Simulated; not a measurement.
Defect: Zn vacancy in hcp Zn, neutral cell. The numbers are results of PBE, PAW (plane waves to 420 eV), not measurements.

Settings: 36 host sites, the relaxed PBE lattice, a 2×2×2 k-point mesh shifted by half a step along c, smearing 0.10 eV, spin-restricted, no image-charge correction. No zero-point or tunnelling terms. Forms of the defect that were not tried may lie lower.

Barriers: single points on a 4×4×3 k-point mesh shifted by half a step along c at the bands' geometries (they differ from the bands' own by up to 0.12 eV, and are uncertain by about as much).

Relaxed starting cell (atoms counted from 1):

```yaml
crystal:
  lattice:
    - [7.91545, 0.00000, 0.00000]
    - [-3.95772, 6.85498, 0.00000]
    - [0.00000, 0.00000, 10.15049]
  atoms:
    - { symbol: Zn, position: [0.11020, 0.22208, 0.62666] }
    - { symbol: Zn, position: [0.11222, 0.55192, 0.12594] }
    - { symbol: Zn, position: [0.10826, 0.55336, 0.62589] }
    - { symbol: Zn, position: [0.11220, 0.89435, 0.12606] }
    - { symbol: Zn, position: [0.10823, 0.88874, 0.62554] }
    - { symbol: Zn, position: [0.43782, 0.22066, 0.12606] }
    - { symbol: Zn, position: [0.44332, 0.22376, 0.62597] }
    - { symbol: Zn, position: [0.43832, 0.55169, 0.12605] }
    - { symbol: Zn, position: [0.44328, 0.55336, 0.62587] }
    - { symbol: Zn, position: [0.44388, 0.88896, 0.12573] }
    - { symbol: Zn, position: [0.44343, 0.88862, 0.62578] }
    - { symbol: Zn, position: [0.78164, 0.22063, 0.12622] }
    - { symbol: Zn, position: [0.77865, 0.22375, 0.62589] }
    - { symbol: Zn, position: [0.77682, 0.55520, 0.12611] }
    - { symbol: Zn, position: [0.77685, 0.55540, 0.62613] }
    - { symbol: Zn, position: [0.78141, 0.89479, 0.12630] }
    - { symbol: Zn, position: [0.77869, 0.88873, 0.62607] }
    - { symbol: Zn, position: [0.22018, 0.11200, 0.35877] }
    - { symbol: Zn, position: [0.22023, 0.11173, 0.89353] }
    - { symbol: Zn, position: [0.22016, 0.44197, 0.35792] }
    - { symbol: Zn, position: [0.22016, 0.44183, 0.89434] }
    - { symbol: Zn, position: [0.22109, 0.77748, 0.37867] }
    - { symbol: Zn, position: [0.22094, 0.77726, 0.87270] }
    - { symbol: Zn, position: [0.55478, 0.11121, 0.37795] }
    - { symbol: Zn, position: [0.55479, 0.11102, 0.87368] }
    - { symbol: Zn, position: [0.55196, 0.44295, 0.36908] }
    - { symbol: Zn, position: [0.55200, 0.44280, 0.88254] }
    - { symbol: Zn, position: [0.55478, 0.77745, 0.37853] }
    - { symbol: Zn, position: [0.55470, 0.77725, 0.87337] }
    - { symbol: Zn, position: [0.89003, 0.11193, 0.35989] }
    - { symbol: Zn, position: [0.89000, 0.11173, 0.89344] }
    - { symbol: Zn, position: [0.88940, 0.44301, 0.36875] }
    - { symbol: Zn, position: [0.88929, 0.44281, 0.88324] }
    - { symbol: Zn, position: [0.88936, 0.78024, 0.36825] }
    - { symbol: Zn, position: [0.88927, 0.78003, 0.88378] }
```

End state 1 differs by these moves (Å; atoms that move under 0.08 Å are left out):

```json
[
 {"atom": "2", "element": "Zn", "Δx": "1.28", "Δy": "-2.22", "Δz": "0.00"},
 {"atom": "18", "element": "Zn", "Δx": "0.01", "Δy": "-0.01", "Δz": "0.20"},
 {"atom": "19", "element": "Zn", "Δx": "0.01", "Δy": "0.00", "Δz": "-0.21"},
 {"atom": "22", "element": "Zn", "Δx": "0.00", "Δy": "-0.01", "Δz": "-0.20"},
 {"atom": "23", "element": "Zn", "Δx": "0.00", "Δy": "-0.01", "Δz": "0.21"},
 {"atom": "26", "element": "Zn", "Δx": "0.01", "Δy": "0.01", "Δz": "0.10"},
 {"atom": "27", "element": "Zn", "Δx": "0.01", "Δy": "0.02", "Δz": "-0.09"},
 {"atom": "28", "element": "Zn", "Δx": "-0.02", "Δy": "-0.01", "Δz": "-0.10"},
 {"atom": "29", "element": "Zn", "Δx": "-0.02", "Δy": "0.00", "Δz": "0.09"},
 {"atom": "30", "element": "Zn", "Δx": "-0.01", "Δy": "0.01", "Δz": "0.09"},
 {"atom": "31", "element": "Zn", "Δx": "-0.01", "Δy": "0.02", "Δz": "-0.10"},
 {"atom": "32", "element": "Zn", "Δx": "-0.01", "Δy": "0.02", "Δz": "-0.09"},
 {"atom": "33", "element": "Zn", "Δx": "-0.01", "Δy": "0.02", "Δz": "0.10"}
]
```

### Question
What is the computed forward and backward barriers to end state 1 (PBE, PAW)?

### Answer
forward 0.39 eV, backward 0.39 eV; at the saddle point atom 2 has neighbours 2 Zn at 2.42, 2 Zn at 2.70, 3 Zn at 2.96, Zn at 2.97 Å. The saddle point's order was not checked, and it lies on a symmetry element of the cell, where a band can be held.
